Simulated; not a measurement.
# Convergence study of the plane-wave cutoff for MoS2 (octahedral 1T-type layers, R3m, 3 atoms in the cell)

```yaml
crystal:
  lattice:
    - [1.60286, 0.92541, 6.35696]
    - [-1.60286, 0.92541, 6.35696]
    - [0.00000, -1.85083, 6.35696]
  atoms:
    - { symbol: Mo, position: [0.00262, 0.00262, 0.00262] }
    - { symbol: S, position: [0.24885, 0.24885, 0.24885] }
    - { symbol: S, position: [0.75115, 0.75115, 0.75115] }
```

Method of the run: PBEsol, default PAW files made with PBE (plane waves).

Base settings: basis.ecutwfc = 30.9 Ry; kpoints.mp_grid.grid = 10 10 10; hamiltonian.xc = pbesol; hamiltonian.pseudopotentials = {kind: paw} (the program's default PAW files); scf.occupations.method = fermi_dirac; scf.occupations.width = 0.0073 Ry.

The second cell is the first with its lattice scaled by 0.98.

The mesh stays at the base's, so the ladder's end is converged at best in this setting alone.

The first pressure column holds the program's estimate of the finite-basis (Pulay) stress, which hides part of the cutoff error; the other is without it.

Only quantities that move along the ladder and can be compared are tabulated.

The count of work is k-points × plane waves × bands × iterations; it is no time. 

The starting cell comes from a database of computed structures (which also holds hypothetical and non-ambient phases and stackings), without a prior relaxation at this level. Its lattice was rescaled by up to half a per cent. The Mo atom was moved a little off its site on purpose, which removes the inversion centre and leaves R3m. Mo is octahedrally coordinated here, so this is not the trigonal-prismatic 3R polytype, which has the same space group. Spin polarisation is off. In the base run, with a pressure of about -7 GPa the cell is away from its equilibrium volume at this level. In the base run, forces exceed 1 eV/Å.

Steps (basis.ecutwfc): 10.7 Ry; 12.5 Ry; 14 Ry; 15.4 Ry; 16.9 Ry; 18.4 Ry; 21.7 Ry; 24.6 Ry; 27.9 Ry; 30.9 Ry; 33.8 Ry; 37.1 Ry; 41.5 Ry; 46.3 Ry; 54 Ry; 61.7 Ry; 74.2 Ry.

What is the coarsest basis.ecutwfc that holds the forces within 0.005 eV/Å of the last step, with all finer ones?

24.6 Ry, at 0.19 of the last step's count of work; the step before is off by 0.023 eV/Å.

What is the coarsest basis.ecutwfc that holds the energy of the compressed cell less the first within 1 meV/atom of the last step, with all finer ones?

24.6 Ry, at 0.19 of the last step's count of work; the step before is off by 1.7 meV/atom.

What is the coarsest basis.ecutwfc that holds the pressure within 0.05 GPa of the last step, with all finer ones?

24.6 Ry, at 0.19 of the last step's count of work; the step before is off by 0.21 GPa.

```csv
basis.ecutwfc,free energy less the last step's (meV/atom),energy of the compressed cell less the first (meV/atom),pressure (GPa),pressure without the Pulay estimate (GPa),largest difference of a force vector from the last step's (eV/Å),count of work / last
10.7 Ry,7969.27,10.85,-7.16,-207.13,0.589,0.072
12.5 Ry,3755.35,-36.76,-8.84,-122.01,0.483,0.082
14 Ry,1944.62,-27.96,-8.58,-76.57,0.252,0.098
15.4 Ry,1049.27,-34.97,-9.13,-49.98,0.107,0.11
16.9 Ry,525.42,-29.07,-7.69,-31.77,0.104,0.12
18.4 Ry,247.54,-23.64,-6.96,-20.54,0.083,0.12
21.7 Ry,36.11,-24.25,-7.28,-10.09,0.023,0.16
24.6 Ry,5.52,-25.78,-7.48,-7.97,0.003,0.19
27.9 Ry,0.95,-25.87,-7.48,-7.54,0.001,0.23
30.9 Ry,0.53,-25.89,-7.49,-7.50,0.001,0.28
33.8 Ry,0.36,-25.91,-7.49,-7.50,0.000,0.31
37.1 Ry,0.21,-25.92,-7.49,-7.50,0.000,0.35
41.5 Ry,0.11,-25.93,-7.49,-7.49,0.000,0.42
46.3 Ry,0.05,-25.93,-7.49,-7.49,0.000,0.50
54 Ry,0.03,-25.94,-7.49,-7.49,0.000,0.62
61.7 Ry,0.02,-25.94,-7.49,-7.49,0.000,0.76
74.2 Ry,0.00,-25.94,-7.49,-7.49,0.000,1.0
```

The energy difference between the two cells stays within 1 meV/atom of the last step's from 24.6 Ry on, the total only from 27.9 Ry on: much of the error is common to both cells and cancels.

At the lowest cutoff the pressure without the Pulay estimate lies 200 GPa under the last step's, the usual sign of Pulay stress in an incomplete plane-wave basis.

Keys are those of the program.
